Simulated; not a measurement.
PBE against r2SCAN: GaN, 1 layer

Start from GaN in the wurtzite structure (space group P6_3mc, No. 186; a = 3.2184 Å, c = 5.2432 Å). Axes: x lies along a and z along c of the hexagonal cell.

(Cell as relaxed with PBE.)

Levels (PAW): PBE (420 eV, scalar-relativistic without spin-orbit coupling); r2SCAN (500 eV, no spin-orbit coupling).

Each level relaxes its own structure.

| base | PBE | r2SCAN |
|---|---|---|
| volume per atom | 11.76 Å³ | 11.37 Å³ |
| lattice parameter a | 3.218 Å | 3.183 Å |
| band gap | 1.71 eV | 2.35 eV |

Modification: a free-standing slab of 1 layer (4 atoms, 4 a layer) is cut normal to the y axis, with 15 Å of vacuum and the in-plane cell held at bulk.

```tsv
quantity	PBE	r2SCAN
band gap	2.37 eV	2.84 eV
gap character	direct at Γ	direct at Γ
valence-band top at Γ (three highest levels, from the VBM)	0.00, -0.38, -0.84 eV	0.00, -0.34, -0.96 eV
shortest interatomic distance	1.824 Å	1.807 Å
```

PBE's band gap lies 0.47 eV below r2SCAN's; PBE's shortest interatomic distance lies 0.017 Å above r2SCAN's (1.0 %); the two agree on the gap character. Neither level is exact; r2SCAN is the comparison here, not a measurement.

No phonon test of stability was made. Labels are those of the standard path for the cell's own space group.
